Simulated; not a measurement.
The reference is BeTe in the zinc blende structure (space group F-43m, No. 216; a = 5.6569 Å).

Levels (PAW): r2SCAN (500 eV, no SOC); HSE06 (420 eV, no SOC).

Its gap is 2.38 eV with r2SCAN and 2.69 eV with HSE06.

It is then changed as follows: cell and atoms relaxed at a pressure of 100 GPa.

With r2SCAN the gap becomes 0.37 eV.

### Question
If the HSE06 correction stayed the same, what would the HSE06 gap be, and what does the HSE06 run give?

### Answer
A rigid correction of +0.31 eV gives 0.68 eV. The HSE06 run gives 0.64 eV, so the correction itself changes by -0.04 eV.

Single points use the geometry relaxed with r2SCAN. HSE06 was sampled on its mesh, a few special points and the semilocal edge points, so its gap is an upper bound. Spin-orbit coupling, missing from the scalar runs, can matter with Te. Load acts through the strain it causes; cell and atoms are relaxed under it. No phonon test of stability was made. The compressed cell is still zinc blende and so hypothetical: real BeTe turns to the NiAs type well below 100 GPa, a phase not computed here.
